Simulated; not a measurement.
Consider CaO in the rock salt structure (space group Fm-3m, No. 225; a = 4.7671 Å). Axes: x, y, z lie along the cube axes.

Level of theory: PBEsol, scalar-relativistic without spin-orbit coupling.

Before the change:

The valence-band top at Γ is 0.00, 0.00, 0.00 eV and the shortest interatomic distance is 4.504 bohr. The electron mass is 1.4 mₑ along k, 0.42 mₑ across (at X) and the valley order comes out as X along ⟨100⟩ 3.54 eV; Γ 4.78 eV.

Modification: the cell is stretched by 2.50 % along z with no lateral relaxation, atoms relaxed at fixed cell.

Question: What does the calculation give for the valence-band top at Γ after the change?

Answer: The valence-band top at Γ (three highest levels, from the VBM) goes from 0.00, 0.00, 0.00 eV to 0.00, 0.00, -0.06 eV.

Question: Predict the new electron mass.

Answer: The electron mass becomes 1.4 mₑ along k, 0.42 and 0.44 mₑ in the two directions across (at X) (base: 1.4 mₑ along k, 0.42 mₑ across (at X)).

Question: Estimate the effect on the valley order.

Answer: The valley order (the lowest conduction-band minima on the path, energy above the VBM, named in the base's zone) changes from X along ⟨100⟩ 3.54 eV; Γ 4.78 eV to X along [100] 3.51 eV; X along [001] 3.59 eV; Γ 4.54 eV.

The levels and masses belong to the bands next to the band gap. The starting cell is relaxed; only the stretched cell carries an imposed strain. Effective masses come from finite differences of ±0.01 Å⁻¹. Along k means along the line from Γ to the band edge. Whether these cells are dynamically stable was not tested.
